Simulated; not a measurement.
Band offset of ZnSe/ZnTe (110) on ZnSe by the potential line-up, from a (110) superlattice of 5 layers of ZnSe and 9 of ZnTe (both in the zinc blende type), in-plane lattice that of ZnSe; the cell holds Zn14Se5Te9. Offsets are the edge of ZnTe less that of ZnSe.

Level of theory: PBE (plane waves to 420 eV, PAW). No spin–orbit coupling; with elements this heavy it can move edges by tenths of an eV. Its k-point mesh 6×4×1, Fermi–Dirac width 0.01 eV.

```csv
quantity (eV),ZnSe,ZnTe
valence edge over the bulk's mean potential (PBE),1.369,1.698
conduction edge over the same (PBE),2.522,2.284
```

In the superlattice the mean electrostatic potential energy in ZnTe lies +0.831 eV against that in ZnSe (PBE).

Problem. Work out the offsets and the type of alignment.

Solution. Valence: 1.698 − (1.369) + (+0.831) = +1.160 eV. Conduction: 2.284 − (2.522) + (+0.831) = +0.593 eV. In PBE the junction comes out as type III (broken gap), but only just: the valence edge of ZnTe lies 1.160 eV above that of ZnSe, whose PBE gap is 1.152 eV. That is too close to call, and PBE makes the gap of ZnSe much too small; with a realistic gap the alignment is type II (staggered).
